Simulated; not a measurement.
V_O in metastable alpha Ga2O3: one set of geometries, relaxed with PBE, evaluated (PAW, plane waves to 420 eV, 500 eV under r2SCAN) with PBE, r2SCAN.

Set-up: 120-site cell; 2×2×2 Γ-centred k-points; start: the O site; not converged in cell size; flagged in the runs: a host whose relaxation on this sampling wasn't shown to rest.

```csv
quantity,PBE,r2SCAN
host gap (eV),2.40,3.08
ε(+2/+1) above the VBM (eV),not bound,not settled
ε(+1/0) above the VBM (eV),not bound,not settled
neutral formation energy against O2 molecule in a box (eV),4.49,5.31
```

PBE narrows the gap by 0.68 eV against r2SCAN, the highest level run.

"Not bound" means that the +1 state's electron spreads over host band states in this cell, which spoils both levels that involve this state; "not settled" means that this electron isn't clearly localised. Neither makes the vacancy a shallow donor: the neutral state holds its two electrons in a localised state, with two Ga neighbours drawn in towards the emptied site.

The program is a code for electronic structure.
